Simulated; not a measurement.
Reference: CdS (F-43m), PBEsol with spin-orbit coupling, rigid bands (plane waves, PAW); axes and stresses refer to this cell.

```xyz
2
Lattice="0.0000 2.9122 2.9122 2.9122 0.0000 2.9122 2.9122 2.9122 0.0000" Properties=species:S:1:pos:R:3 pbc="T T T"
Cd     0.0000     0.0000     0.0000
S      1.4561     1.4561     1.4561
```

* **Seebeck coefficient, p-type 1e19 cm⁻³**: 395 μV/K
* **Seebeck coefficient, n-type 1e19 cm⁻³**: -79 μV/K
* **hole conductivity mass**: 0.93 mₑ

| Change | Seebeck coefficient, p-type 1e19 cm⁻³ | Seebeck coefficient, n-type 1e19 cm⁻³ | hole conductivity mass |
|---|---|---|---|
| biaxial stress xx = yy = -1 GPa (compression positive) | ___ | -78 μV/K | 0.62 mₑ |
| hydrostatic pressure -2 GPa | ___ | -76 μV/K | 0.98 mₑ |
| hydrostatic pressure 10 GPa | 381 μV/K | -87 μV/K | ___ |
| hydrostatic pressure 5 GPa | ___ | -84 μV/K | 0.84 mₑ |

Problem. What belongs in the gaps?

Solution. 
- biaxial stress xx = yy = -1 GPa (compression positive), Seebeck coefficient, p-type 1e19 cm⁻³: 285 μV/K
- hydrostatic pressure -2 GPa, Seebeck coefficient, p-type 1e19 cm⁻³: 399 μV/K
- hydrostatic pressure 10 GPa, hole conductivity mass: 0.77 mₑ
- hydrostatic pressure 5 GPa, Seebeck coefficient, p-type 1e19 cm⁻³: 387 μV/K

Masses are for dilute carriers at 300 K, harmonic means over directions unless an axis is named. Seebeck coefficients are for the stated density at 300 K, with one relaxation time for all states and whether or not that doping can be reached. Stresses and pressures are the targets of the relaxation.  The structure type is held under load, also where the real crystal would transform.

CdS (F-43m) is not the form stable at room temperature and pressure; it is a metastable, high-pressure, high- or low-temperature or hypothetical form.
